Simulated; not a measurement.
Output of an unnamed-code run (abridged):

```
WARN output.stress: scf.convergence.dr2_threshold = 1e-7 eV (the SCF's general default) is looser than the 2e-10 eV advised for a printed stress (1e-10 eV for …
WARN output.stress: scf.exx.energy_threshold = 1e-6 eV is looser than the 2e-8 eV advised for a stress under a hybrid functional (1e-8 eV for each atom of the …
WARN dft: RAYON_NUM_THREADS=1 ignored (pool sized by the plan → 1); use --threads N
Pseudopotentials: kind: paw
Pseudopotential: K, paw, valence charge 9
Pseudopotential: F, paw, valence charge 7
davidson cushion auto → on  (no smearing: the cushion is to keep the highest requested band from converging to the state above it …
Crystal: 2 atoms, lattice volume = 38.895 Å³
Basis set: ecut = 420.4159175005146 eV, 749 PW (Γ), exchange–correlation on 54×54×54 points (8 copies of the dense FFT grid, shifted against one another)
Bands: 12, of which v1, the nominal top of the filled ones, is band 8 counted from 1 (7 counted from 0)
Symmetry: 48 space group operations
Space group: Fm-3m (ITA 225), of the structure as read, at distance tolerance 3.4e-5 Å
k-points: 16 of 216
PAW frozen core: K, regenerated for the run's functional, and the local potential with it
PAW frozen core: F, regenerated for the run's functional, and the local potential with it
Initial density: superposition of atomic densities (chi_scale 0.1, normalization cell, long waves kept (reshape's long-wave potential 0.00 eV rms))
Initial wavefunctions: pseudopotential atomic-orbital guess
Eigensolver: davidson
Functional: x = pbe(κ = 0.804, μ = 0.2195149727645171), c = pbe(β = 0.06672455060314922), warm-up for x = 0.75 pbe(κ = 0.804, μ = 0.2195149727645171) + 0.25 exact, c = pbe(β = 0.06672455060314922)
   [... inner SCF lines left out ...]
SCF 1 stopped early in 5 iterations: F = -2348.805445 eV  dr2 = 3.90e-4
Functional: x = 0.75 pbe(κ = 0.804, μ = 0.2195149727645171) + 0.25 exact, c = pbe(β = 0.06672455060314922)
Exchange kernel: α = 0.2500, full range, Wigner–Seitz truncation, v(0) = 14326.6163 eV·Å³, q-mesh 6×6×6, nearest image of the exchange supercell L = 22.82 Å, …
SCF 2 stopped early in 7 iterations: F = -2349.837050 eV  dr2 = 2.30e-7
hybrid outer 1: dexx = +4.779e-3 eV, tail = 7.62e-6 eV
Exchange kernel: α = 0.2500, full range, Wigner–Seitz truncation, v(0) = 14326.6163 eV·Å³, q-mesh 6×6×6, nearest image of the exchange supercell L = 22.82 Å, …
SCF 3 converged in 4 iterations: F = -2349.837192 eV  dr2 = 3.03e-9
hybrid outer 2: dexx = +1.533e-7 eV, tail = 1.06e-8 eV, Δε = 1.40e-3 eV (about 5.45e-5 eV left of the loop's levels)
hybrid SCF converged: 2 outer / 11 inner (+5 warm-up), last move |dexx| = 1.53e-7 eV, tail = 1.06e-8 eV
Stability not checked (fock_operator)
Free energy (F): -2349.837192 eV
Frozen-core exchange: fock
Harris-Foulkes:  -2349.837192 eV  (|F-HF|=1.57e-9)
Internal energy: -2349.837192 eV  (E = F + TS)
E sigma→0 (E₀):  -2349.837192 eV
Fermi energy:    -0.683019 eV
--- Per-component energies (eV) ---
  E_band       = -166.721434
  E_kinetic    = 455.738524
  E_local      = -1128.400401  (includes V_loc(G=0)·N_el)
  E_nonlocal   = 98.331346
  E_hartree    = 408.480264
  E_xc         = -164.764855
  E_vxc        = -204.896260  (∫ρ·V_xc dr)
  E_exx        = -57.492587  (= α·E_x^exact, valence–valence)
  E_paw        = -979.875963  (= ΣΔE_a)
  E_vpaw       = -89.471916  (= ΣTr[D̂ρ^β])
  E_aug_tail   = 0.000696  (compensation charges beyond the density's cutoff)
  E_ewald      = -981.691608
  E_core_change = -0.162608  (= ΣΔE_core)
  E_smearing   = -0.000000  (= −TS)
  E_closure    = -0.000000  (closes the sum)
  Σ components = -2349.837192   (vs F -2349.837192, Δ=4.55e-13)
--- Forces (eV/Å), atoms counted from 1 ---
  atom   1  K     -0.00000000     0.00000000     0.00000000
  atom   2  F      0.00000000    -0.00000000     0.00000000
  max |Σ_I F_I| component: 2.00e-29 eV/Å
--- Stress (GPa, compression-positive) ---
       -0.199730       0.000000      -0.000000
       -0.000000      -0.199730      -0.000000
       -0.000000      -0.000000      -0.199730
  P = ⅓ Tr σ = -0.1997 GPa (-1.997 kbar)
  The stress holds the Pulay correction. Without it, at fixed plane waves, as pw.x and ABINIT print it: P = -0.2680 GPa
--- Band table (eV; the first three rows and the last of 16) ---
  k-point 0: bands = ["-28.3534", "-20.8738", "-10.2468", "-10.2468", "-10.2468", "-0.6830", "-0.6830", "-0.6830", "8.1662", "13.0845", "13.0845", "13.0845"]
  k-point 1: bands = ["-28.3305", "-20.8935", "-10.3137", "-10.2548", "-10.2548", "-0.9018", "-0.7706", "-0.7706", "8.9094", "12.6238", "13.4612", "13.4612"]
  k-point 2: bands = ["-28.2842", "-20.9336", "-10.4465", "-10.2706", "-10.2706", "-1.2826", "-0.9411", "-0.9411", "10.5162", "12.2810", "14.2285", "14.2285"]
  k-point 15: bands = ["-28.2390", "-20.9076", "-10.7160", "-10.5445", "-10.3620", "-1.0002", "-0.8718", "-0.7989", "11.1573", "12.8074", "13.3212", "16.0458"]
```

The structure:

```xyz
2
Lattice="0.0000 2.6892 2.6892 2.6892 0.0000 2.6892 2.6892 2.6892 0.0000" Properties=species:S:1:pos:R:3 pbc="T T T"
K      0.0000     0.0000     0.0000
F      2.6892     2.6892     2.6892
```

### Question
What input produced this log?

### Answer
Other spellings and defaults could give the same log, and not every line can be read from it. The input that was run (DFT, PBE0, plane waves, PAW files made with PBE):

Unnamed-code input:
```yaml
crystal:
  lattice:
    - [0.000000, 2.689188, 2.689188]
    - [2.689188, 0.000000, 2.689188]
    - [2.689188, 2.689188, 0.000000]
  atoms:
    - { symbol: K, position: [0.000000, 0.000000, 0.000000] }
    - { symbol: F, position: [0.500000, 0.500000, 0.500000] }
basis:
  ecutwfc: 30.9 Ry
kpoints:
  mp_grid: { grid: [6, 6, 6] }
hamiltonian:
  xc: pbe0
  pseudopotentials: { paw: { folder: ./paw }, kind: paw }
scf:
  occupations: { method: fixed }
output:
  forces: true
  eigenvalues: true
  stress: true
```

The starting cell comes from a database of computed structures (which also holds hypothetical and non-ambient phases and stackings), without a prior relaxation at this level. Its lattice was rescaled by a random factor within 2.5 % of one. The unnamed code's pressure includes its estimate of the finite-basis (Pulay) stress.

The unnamed code is an electronic-structure program.
